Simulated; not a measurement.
Cl on the 1x1 (100) surface of rock-salt HfC (cut with top plane C + Hf), one in a 1x1 cell, energies for each (10.8 Å²). Energies are against ½ Cl2(g), without zero-point or thermal terms; each row is named by its start.

All values below come from PBE (plane waves to 420 eV, PAW).

Q: Which site binds most strongly?
(A) top C
(B) top Hf
(C) hollow C-C-Hf-Hf

A: C, hollow C-C-Hf-Hf. Adsorption energies: hollow C-C-Hf-Hf -0.94 eV; top Hf -0.86 eV; top C -0.11 eV.
